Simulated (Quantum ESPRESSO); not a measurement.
## A short convergence ladder for a (111) slab of K2S (cut from a parent of space group no. 225; 6 atoms in the cell)

```
K2S
1.0
    5.21346     0.00000     0.00000
   -2.60673     4.51499     0.00000
    0.00000     0.00000    20.38522
K S
4 2
Direct
  0.00000   0.00000   0.34339
  0.33333   0.66667   0.44779
  0.66667   0.33333   0.55220
  0.00000   0.00000   0.65661
  0.66667   0.33333   0.39559
  0.33333   0.66667   0.60441
```

Base method: PBE, PseudoDojo stringent norm-conserving (PBE) pseudopotentials (plane waves; Quantum ESPRESSO).

Base settings: ecutwfc = 75 Ry; occupations = smearing; smearing = fd; degauss = 0.00147 Ry; mixing_mode = local-TF; potentials = {K: K.upf, S: S.upf}; K_POINTS = automatic 3 3 1 0 0 0; conv_thr = 1e-09 Ry; mixing_beta = 0.2.

The count of work is k-points × plane waves × bands × iterations; it is no time. Core times come from one kind of shared machine, to one figure; runs under 30 s give none.

**The depth of the slab**

On a (111) slab of K2S (cut from a parent of space group no. 225; 3 atoms in the cell), and deeper slabs.

The mesh stays at the base's, so the ladder's end is converged at best in this setting alone.

Only quantities that move along the ladder and can be compared are tabulated.

```csv
atoms,gap on the mesh (eV),count of work / last,core time / last (rough)
3,1.892,0.19,0.2
6,2.031,0.52,0.5
9,2.082,1.0,1
```

Smallest size that holds the gap on the mesh within 0.1 eV: not settled: the last two steps still differ by 0.051 eV, over half the tolerance, so the ladder does not show it.

On the base run: the starting cell has typed, rounded lattice constants, without a prior relaxation at this level. The slab is cut from that crystal, and its faces are unrelaxed. Its lattice was rescaled by up to half a per cent. Spin polarisation is off, though cut faces can carry moments; a gap of a slab can lie between surface states.
